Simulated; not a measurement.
## NiGe (0 1 0) on Si0.75Ge0.25, ordered (0 0 1), half a monolayer of S at both interfaces (film strained to the substrate, started from cuts of the bulks and a machine-learned relaxation; slabs Ge5Si17 and Ni12Ge12S2, which can lie off the formulas)

A periodic stack without vacuum, NiGe (0 1 0) on Si0.75Ge0.25, ordered (0 0 1), half a monolayer of S at both interfaces (film strained to the substrate, started from cuts of the bulks and a machine-learned relaxation; slabs Ge5Si17 and Ni12Ge12S2, which can lie off the formulas): substrate slab Ge5Si17, film Ni12Ge12S2, surface cells [[0, -1], [1, 0]] and [[1, 0], [0, 1]], film strained by -5.3 and +2.6 %, outermost planes Si/Si and GeNi/GeNi as cut, which need not be the usual terminations and can put a slab off its formula.

The start was prepared with a machine-learned potential, and the result is one local minimum, with the in-plane cell held and forces under 0.04 eV/Å; the film can end far from its bulk form.

Level of theory: PBE (plane waves to 420 eV, PAW). Spin–orbit coupling is left out; the runs are not spin-polarised; PBE gaps are too small against experiment. Its k-point mesh 5×5×1, Fermi–Dirac width 0.05 eV.

| Quantity | Result |
|---|---|
| interface area | 30.6 Å² |
| period | 27.83 Å |
| heights between the nearest atoms of the two slabs at the two interfaces | 0.76 and 1.30 Å |
| S–Si contacts across the interfaces within 1.22 times the sum of covalent radii | 3, mean 2.25 Å |
| Ni–Si contacts across the interfaces within 1.22 times the sum of covalent radii | 2, mean 2.34 Å |
| Ge–Si contacts across the interfaces within 1.22 times the sum of covalent radii | 1, mean 2.59 Å |

```
CELL_PARAMETERS angstrom
      5.53277     0.00048    -0.04530
     -0.00056     5.53144    -0.15985
     -1.64587    -2.70691    27.93419
ATOMIC_POSITIONS crystal
  Ge 0.06662 0.97793 0.16884
  Si 0.55686 0.48295 0.16314
  Si 0.67647 0.22975 0.00987
  Si 0.36289 0.54445 0.03317
  Ge 0.54163 0.93650 0.06503
  Si 0.01119 0.40516 0.06646
  Si 0.28289 0.19329 0.11618
  Si 0.80501 0.70621 0.11602
  Ge 0.13235 0.10257 0.36416
  Si 0.62793 0.60868 0.36503
  Si 0.82536 0.27228 0.21441
  Si 0.33320 0.75155 0.21658
  Ge 0.59781 0.04590 0.26481
  Si 0.09365 0.54166 0.26557
  Si 0.36356 0.32943 0.31496
  Si 0.86125 0.82086 0.31486
  Si 0.90272 0.39356 0.41286
  Si 0.39010 0.88080 0.41563
  Ge 0.66275 0.17634 0.46136
  Si 0.15907 0.66301 0.46618
  Si 0.45974 0.47424 0.51537
  Si 0.90973 0.94703 0.51362
  Ni 0.10450 0.11864 0.66287
  Ni 0.10021 0.45241 0.60198
  Ni 0.61045 0.57141 0.59438
  Ni 0.60620 0.98869 0.66006
  Ge 0.91943 0.70494 0.66101
  Ge 0.28679 0.84843 0.60110
  Ge 0.78041 0.15408 0.59585
  Ge 0.42927 0.40036 0.66082
  Ni 0.15180 0.19800 0.78930
  Ni 0.14737 0.53087 0.72580
  Ni 0.64510 0.65863 0.72516
  Ni 0.64759 0.07165 0.78838
  Ge 0.96689 0.79358 0.78757
  Ge 0.32548 0.93999 0.72532
  Ge 0.82415 0.24941 0.72486
  Ge 0.47401 0.48156 0.78925
  Ni 0.19334 0.28813 0.91034
  Ni 0.18634 0.61774 0.84933
  Ni 0.69353 0.74333 0.85391
  Ni 0.68868 0.16544 0.92519
  Ge 0.01532 0.90791 0.91194
  Ge 0.38388 0.02759 0.85441
  Ge 0.86845 0.32756 0.85212
  Ge 0.53796 0.55374 0.91509
  S  0.22605 0.18901 0.54278
  S  0.19303 0.62141 0.96308
```
